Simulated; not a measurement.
```
Sc
1.0
    3.27237     0.00000     0.00000
   -1.63618     2.83395     0.00000
    0.00000     0.00000    31.93322
Sc
12
Direct
  0.00000   0.00000   0.00000
  0.33333   0.66667   0.08244
  0.66667   0.33333   0.16641
  0.00000   0.00000   0.25000
  0.33333   0.66667   0.33359
  0.66667   0.33333   0.41756
  0.00000   0.00000   0.50000
  0.66667   0.33333   0.58244
  0.33333   0.66667   0.66641
  0.00000   0.00000   0.75000
  0.66667   0.33333   0.83359
  0.33333   0.66667   0.91756
```

These are PBE (plane waves to 420 eV, PAW) values and carry that method's errors. No spin–orbit coupling. Its k-point mesh 27×27×4, Fermi–Dirac width 0.1 eV.

### Question
This stack holds a planar fault. Which, and at what energy?

### Answer
2 × twin boundary in 3C of Sc (in a parent form that need not be the stable one), layers hccccchccccc; about -90 mJ/m² each.
